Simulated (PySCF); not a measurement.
PySCF 2.14.0, CAM-B3LYP/def2-svp: Ge(F)(Cl)2(OMe) (C[O][Ge]([F])([Cl])[Cl]), 9 atoms. The geometry is a generated start, not checked to be a minimum at this level.

```
Item                                      Result
-------------------------------  ---------------
task                                      energy
method                                 cam-b3lyp
basis                                   def2-svp
mol.max_memory                           7000 MB
mf.init_guess                    minao (default)
mf.DIIS                          CDIIS (default)
mf.diis_space                        8 (default)
mf.conv_tol                      1e-09 (default)
mf.grids.level                       3 (default)
basis functions (reference run)              125
grid points (reference run)               130288
```

```xyz
9

C     -1.4675     0.1183    -0.2428
O     -0.1605     0.6832    -0.3316
Ge     1.3507     0.0039     0.2045
F      1.7024    -1.3186    -0.9276
Cl     2.7565     1.4895    -0.0862
Cl     1.2493    -0.9406     2.0789
H     -2.0131     0.6120     0.5652
H     -1.4537    -0.9589    -0.0653
H     -1.9642     0.3111    -1.1951
```
Charge 0, spin multiplicity 1.

The reference run uses exact four-centre integrals. Each setting ran once; only counts and results are compared.

Settings tried, all else as in the reference:
- COSX exchange (sgx_fit, pjs) with fitted J, mf.with_df.grids_level_i = 1, mf.with_df.grids_level_f = 3
- density fitting, auxbasis = autoaux
- density fitting of J alone, exact K
- COSX exchange (sgx_fit, pjs) with fitted J, mf.with_df.grids_level_i = 1, mf.with_df.grids_level_f = 1
- COSX exchange (sgx_fit, pjs) with fitted J, mf.with_df.grids_level_i = 1, mf.with_df.grids_level_f = 4
- density fitting
- COSX exchange (sgx_fit, pjs) with fitted J, mf.with_df.grids_level_i = 1, mf.with_df.grids_level_f = 2 (default)
- density fitting, auxbasis = def2-universal-jfit

Question: Which settings reproduce the reference to 0.10 meV/atom in energy?

Answer: Within it: density fitting, auxbasis = autoaux. At the edge (between 0.75 and 1.33 times the tolerance): COSX exchange (sgx_fit, pjs) with fitted J, mf.with_df.grids_level_i = 1, mf.with_df.grids_level_f = 1; density fitting. Outside: COSX exchange (sgx_fit, pjs) with fitted J, mf.with_df.grids_level_i = 1, mf.with_df.grids_level_f = 2 (default); COSX exchange (sgx_fit, pjs) with fitted J, mf.with_df.grids_level_i = 1, mf.with_df.grids_level_f = 4; density fitting of J alone, exact K; COSX exchange (sgx_fit, pjs) with fitted J, mf.with_df.grids_level_i = 1, mf.with_df.grids_level_f = 3; density fitting, auxbasis = def2-universal-jfit.

```csv
setting,energy against the reference
"density fitting, auxbasis = autoaux",+0.0087 meV/atom
"COSX exchange (sgx_fit, pjs) with fitted J, mf.with_df.grids_level_i = 1, mf.with_df.grids_level_f = 1",−0.096 meV/atom
density fitting,−0.11 meV/atom
"COSX exchange (sgx_fit, pjs) with fitted J, mf.with_df.grids_level_i = 1, mf.with_df.grids_level_f = 2 (default)",−0.31 meV/atom
"COSX exchange (sgx_fit, pjs) with fitted J, mf.with_df.grids_level_i = 1, mf.with_df.grids_level_f = 4",−0.34 meV/atom
"density fitting of J alone, exact K",−0.35 meV/atom
"COSX exchange (sgx_fit, pjs) with fitted J, mf.with_df.grids_level_i = 1, mf.with_df.grids_level_f = 3",−0.36 meV/atom
"density fitting, auxbasis = def2-universal-jfit",+13000 meV/atom
```

Total energies are compared; such shifts often cancel in part in energy differences. sgx_fit (COSX, pjs=True) fits J as well, so its difference is the sum of the grid's shift in exchange and the fit's in Coulomb. def2-universal-jfit is made for Coulomb alone and misses functions that exchange needs. Also tried and not ranked: density fitting, auxbasis = def2-universal-jkfit (same energy as a listed run). The tolerance is a choice made for this comparison.
